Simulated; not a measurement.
A structure of Y-slab on MoTe2 (a run towards one local minimum of the spacing) (MoTe2 trigonal-prismatic (1H); facing Y atop Te, held by symmetry; layers strained to one cell) off equilibrium:

```xyz
7
Lattice="3.5036 0.0000 0.0000 -1.7518 3.0342 0.0000 0.0000 0.0000 32.9500" Properties=species:S:1:pos:R:3 pbc="T T T"
Te     1.7518     1.0114     9.0000
Mo     0.0000     2.0228    10.8100
Te     1.7518     1.0114    12.6200
Y      1.7518     1.0114    15.5200
Y      0.0000     0.0000    18.3300
Y      1.7518     1.0114    21.1400
Y      0.0000     0.0000    23.9500
```

Computed with PBE+D3(BJ) (plane waves to 420 eV, PAW). Spin–orbit coupling is left out; the runs are not spin-polarised. Its k-point mesh 15×15×1, Fermi–Dirac width 0.05 eV. A dipole correction is on.

Q: What forces act on the atoms (eV/Å, in the order given)?

A: 
```tsv
atom	Fx	Fy	Fz
Te1	0.000	0.000	-0.095
Mo2	0.000	0.000	-0.283
Te3	0.000	0.000	-0.446
Y4	0.000	0.000	0.692
Y5	0.000	0.000	-0.013
Y6	0.000	0.000	0.136
Y7	0.000	0.000	0.009
```
